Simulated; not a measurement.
## MoS$_{2}$ under load (space group R3m): band-edge transport data

Given:

```xyz
3
Lattice="1.5912 0.9187 5.9934 -1.5912 0.9187 5.9934 0.0000 -1.8373 5.9934" Properties=species:S:1:pos:R:3 pbc="T T T"
Mo     0.0000     0.0000    17.9758
S      0.0000     0.0000     7.5351
S      0.0000     0.0000     4.4444
```

Level of theory: r2SCAN+D4 with spin-orbit coupling, rigid bands (plane waves, PAW). Condition of this run: uniaxial stress zz = 2 GPa (compression positive) (the target of the relaxation). How the cell was made: cell and atoms relaxed with r2SCAN+d4, then loaded as said.

```json
{
  "band_gap": "0.80 eV",
  "electron conductivity mass (300 K, dilute)": "0.47 (x), 0.47 (y), 10.1 (z) mₑ",
  "hole conductivity mass (300 K, dilute)": "0.55 (x), 0.55 (y), 0.99 (z) mₑ",
  "effective density of states N_c (300 K)": "1.5e20 cm⁻³",
  "effective density of states N_v (300 K)": "1.4e19 cm⁻³",
  "density_of_states_mass_electrons": "3.3 mₑ",
  "density_of_states_mass_holes": "0.67 mₑ",
  "Seebeck coefficient, n-type 1e19 cm⁻³, 300 K": "-418 (x), -418 (y) μV/K",
  "best n-type power factor at 300 K for τ = 10 fs (best axis; densities from 1e16 to 1e21 cm⁻³ tried, whether or not they can be reached)": "32 μW/(cm·K²) at 3e20 cm⁻³",
  "Seebeck coefficient, p-type 1e19 cm⁻³, 300 K": "246 μV/K",
  "best p-type power factor at 300 K for τ = 10 fs (best axis; densities from 1e16 to 1e21 cm⁻³ tried, whether or not they can be reached)": "4.0 μW/(cm·K²) at 3e19 cm⁻³"
}
```

Rigid bands; masses and Seebeck coefficients take one relaxation time τ for all states and one kind of carrier; polarons and phonon drag are left out. Geometry: cell and atoms relaxed with r2SCAN+D4.
